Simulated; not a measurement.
The starting structures come from a database of crystals and need not be the phases stable at ambient conditions.

 Where the default PAW files enter, the runs use the earlier of the program's two default sets.

**Evanescent states of Ca(BC)$_{2}$ (I4/mcm, not sure to be the ambient phase, 10 atoms a cell, 10.6 Å³ an atom) along the normal of (001)**

All values below come from r2SCAN (plane waves, PAW).

The gap is the functional's own. No spin-orbit coupling. Mid-gap values are interpolated on the energy grid.

Energies count from the highest valence level on an 8×8×8 k-mesh, which misses the true band top: valence states still carry current at 0.03 eV; κ is the least over a 6×6 mesh across the current.

```json
[
 {"E (eV)": "0.09", "κ (1/Å)": "0.062", "where": "off Γ"},
 {"E (eV)": "0.15", "κ (1/Å)": "0.108", "where": "off Γ"},
 {"E (eV)": "0.21", "κ (1/Å)": "0.139", "where": "off Γ"},
 {"E (eV)": "0.27", "κ (1/Å)": "[?]", "where": "off Γ"},
 {"E (eV)": "0.33", "κ (1/Å)": "[?]", "where": "off Γ"},
 {"E (eV)": "0.39", "κ (1/Å)": "[?]", "where": "Γ"},
 {"E (eV)": "0.45", "κ (1/Å)": "[?]", "where": "Γ"},
 {"E (eV)": "0.51", "κ (1/Å)": "[?]", "where": "Γ"},
 {"E (eV)": "0.57", "κ (1/Å)": "[?]", "where": "Γ"},
 {"E (eV)": "0.63", "κ (1/Å)": "0.124", "where": "Γ"},
 {"E (eV)": "0.69", "κ (1/Å)": "0.100", "where": "Γ"},
 {"E (eV)": "0.75", "κ (1/Å)": "0.058", "where": "Γ"}
]
```

### Question
Some entries are withheld; supply them.

### Answer

- 0.27, κ (1/Å): 0.164
- 0.33, κ (1/Å): 0.186
- 0.39, κ (1/Å): 0.177
- 0.45, κ (1/Å): 0.167
- 0.51, κ (1/Å): 0.156
- 0.57, κ (1/Å): 0.141
